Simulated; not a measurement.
Band offset of BeTe/ZnS (001) on Si by the potential line-up, from a (001) superlattice of 6 double layers of BeTe and 6 of ZnS (both in the zinc blende type), in-plane lattice that of Si, to which the bulk cells behind the band edges are strained too; the last plane of ZnS is replaced by that of BeTe, so both interfaces are alike; the cell holds Be6Te7Zn6S5. Offsets are the edge of ZnS less that of BeTe.

Levels used, each named beside its values: PBE (plane waves to 420 eV, PAW); HSE06 (plane waves to 420 eV, PAW). Geometries and values that name no level are of the first. No value includes spin–orbit coupling, which would raise the valence edge of BeTe more than that of ZnS. Its k-point mesh 6×6×1, Fermi–Dirac width 0.01 eV. HSE06 ran on meshes of its own (4×4×1, 5×5×4); its edges and gaps are taken over the mesh and over extra points off it, mostly where PBE has its edges.

| quantity (eV) | BeTe | ZnS |
|---|---|---|
| valence edge over the bulk's mean potential (HSE06) | 0.925 | 1.449 |
| conduction edge over the same (HSE06) | 3.252 | 4.629 |

In the superlattice the mean electrostatic potential energy in ZnS lies -2.047 eV against that in BeTe (PBE).

**Question.** Work out the offsets and the type of alignment.

**Answer.** Valence: 1.449 − (0.925) + (-2.047) = -1.52 eV. Conduction: 4.629 − (3.252) + (-2.047) = -0.67 eV. The junction is type II (staggered).
